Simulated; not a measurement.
## Worked energetics: beta-cristobalite SiO2(111) with single silanols

Periodic model of beta-cristobalite SiO2(111) with single silanols (cell 10.3 x 10.3 Å; k mesh 1x1x1). Computed with PBE-D3(BJ) (plane waves to 420 eV, PAW). The slab states were run without spin polarisation. Saddle heights at 0 K without zero-point terms (NEB or saddle search) between ends relaxed from single starting guesses; cell and mesh not converged. A partial Hessian shows a single imaginary mode at the top, within the atoms moved.

The reaction: H2O attacks the fragment of TMG (once exchanged) and alkane forms, starting from the surface left by an earlier step (TMG exchanges a ligand with a surface O-H group and alkane forms), after CH4 has left.

Total energies of the cell in eV (only differences have meaning):

```json
[
 {"state": "start", "energy (eV)": "-33478.662"},
 {"state": "top of the barrier", "energy (eV)": "-33477.518"},
 {"state": "end", "energy (eV)": "-33478.816"}
]
```

Work out the barrier, the reaction energy, the back barrier, the rate at 773 K and the temperature at which it reaches one per second, for an assumed prefactor of 1e13 per second.

Barrier = -33477.518 - (-33478.662) = 1.14 eV. Reaction energy = -33478.816 - (-33478.662) = -0.15 eV. Back barrier = -33477.518 - (-33478.816) = 1.30 eV.
With an assumed prefactor of 1e13 per second, the rate at 773 K (kT = 0.0666 eV) is 1e13 x exp(-1.14 / 0.0666) = about 10^5.6 per second, and it reaches one per second at T = 1.14 / (8.617e-5 x ln 1e13) = about 440 K. This rate is for a molecule that stays adsorbed, which desorption can pre-empt. A hydrogen atom moves in this step, so zero-point energy and tunnelling, left out here, usually make it faster, above all at low temperature.

Here TMG is trimethylgallium. The cristobalite slab is an idealised model of a hydroxylated silica surface, not a relaxed bulk phase.
